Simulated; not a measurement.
BP (R3m), PBE with spin-orbit coupling, rigid bands: Condition of this run: biaxial stress in (111) of -16 GPa (compression positive) (the target of the relaxation). band gap 1.03 eV, N_c = 7.44e19 cm⁻³ and N_v = 6.18e18 cm⁻³ at 300 K, conductivity masses of 0.365 mₑ (electrons) and 0.353 mₑ (holes). Take k_BT = 0.02585 eV.

**Question.** Find the intrinsic carrier density and the intrinsic Fermi level.

**Answer.** n_i = √(N_c N_v) exp(−E_g/2k_BT) = 2.14e19 × exp(−19.92) = 4.8e10 cm⁻³. The level lies (k_BT/2) ln(N_v/N_c) = -32 meV from mid-gap (positive towards the conduction band). Each 0.1 eV added to the gap lowers n_i by a factor of 6.9.

**Question.** A film of it is 5 nm thick. Estimate the confinement energies in an infinite well.

**Answer.** ħ²π²/(2m t²) = 0.376 eV·nm²/(m/mₑ × t²) gives 41.2 meV for electrons and 42.6 meV for holes, so the gap would widen to about 1.11 eV. Finite barriers and nonparabolic bands lower this, and with several valleys or bands the heaviest mass along the normal sets the lowest level, not this average.

**Question.** What built-in voltage has an abrupt junction with N_A = 1e17 and N_D = 1e18 cm⁻³, all dopants ionised?

**Answer.** V_bi = E_g/e − (k_BT/e) ln(N_c N_v/(N_A N_D)) = 1.03 − 0.02585 × 8.43 = 0.81 V. It follows the computed gap one for one.

Rigid, parabolic bands with the computed gap; masses take one relaxation time for all states. Geometry: cell and atoms relaxed with PBEsol.
